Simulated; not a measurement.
Base system: YMn₂ in the cubic Laves (MgCu2 type) structure (space group Fd-3m, No. 227; a = 7.122 Å; ferromagnetic).

Method: PBEsol (plane waves to 420 eV, PAW, scalar-relativistic without spin-orbit coupling).

For the base:

- Largest site moment = 0.38 μB
- Magnetic state = ferromagnetic

One thing is altered: the run starts spin-polarised with the Mn moments antiparallel in a 12-atom cell (cell doubled with q = (0, 1/2, 1/2) in the reciprocal basis of the base), and the cell is relaxed again.

Starting cell:

```
YMn2
1.0
    0.00000    -3.56095    -3.56095
    0.00000    -3.56095     3.56095
   -7.12190     0.00000     0.00000
Y Mn
4 8
Direct
  0.50000   0.00000   0.25000
  0.00000   0.50000   0.75000
  0.00000   0.00000   0.50000
  0.50000   0.50000   0.00000
  0.75000   0.00000   0.87500
  0.25000   0.50000   0.37500
  0.25000   0.00000   0.87500
  0.75000   0.50000   0.37500
  0.50000   0.75000   0.62500
  0.00000   0.25000   0.12500
  0.50000   0.25000   0.62500
  0.00000   0.75000   0.12500
```

What happens to the largest site moment?

The largest site moment grows by 1.33 μB (0.38 μB → 1.71 μB).

How does this affect the energy relative to the base?

The energy drops by 0.03 eV/atom (to 0.01 eV only: unlike meshes or grids).

How does this affect the magnetic state?

The magnetic state changes from ferromagnetic to antiferromagnetic (moments cancel), and the cell relaxes to a tetragonal one (space group I4₁22, No. 98).

The magnetic state is the one reached from the starting moments; the real material's order can differ, and small cells can't hold many antiferromagnetic ones. Whether these cells are dynamically stable was not tested. Starting moments died away, wholly or in part, for the base; another magnetic solution may exist.

The program is a code for electronic structure.
